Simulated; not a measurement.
## SnTe: uniaxial strain ε_zz = +3.00 %

Consider SnTe in the rock salt structure (space group Fm-3m, No. 225; a = 6.4093 Å). Axes: x, y, z lie along the cube axes.

Perturbation: the cell is stretched by 3.00 % along z with no lateral relaxation, atoms relaxed at fixed cell.

Calculations: PBE, spin-orbit coupling left out. Settings: 13×13×13 k-points, 0.05 eV Fermi–Dirac smearing.

| quantity | base | changed | shift |
|---|---|---|---|
| volume per atom | 32.91 Å³ | 33.90 Å³ | +0.99 Å³ |
| space group | Fm-3m (No. 225) | I4/mmm (No. 139) | – |
| shortest interatomic distance | 320.5 pm | 320.5 pm | 0.0 pm |
| energy relative to the base (free energy F) | 0 meV/atom | +9.3 meV/atom | +9.3 meV/atom |
| band gap | 0.05 eV | 0.09 eV | +0.04 eV |
| gap character | – | direct at N | – |
| stress (xx, yy, zz, yz, xz, xy; compression positive) | – | (-0.11, -0.11, -2.84, 0.00, 0.00, 0.00) GPa | – |

Final structure:

```yaml
crystal:
  lattice:
    - [0.00000, 3.20463, 3.30077]
    - [3.20463, 0.00000, 3.30077]
    - [3.20463, 3.20463, 0.00000]
  atoms:
    - { symbol: Sn, position: [0.00000, 0.00000, 0.00000] }
    - { symbol: Te, position: [0.50000, 0.50000, 0.50000] }
```

Spin-orbit coupling, missing from the scalar runs, can matter with Te. No phonon test of stability was made. A zero or small gap of SnTe can be the functional's error rather than a property of the material. k-point labels follow each cell's own Brillouin zone.
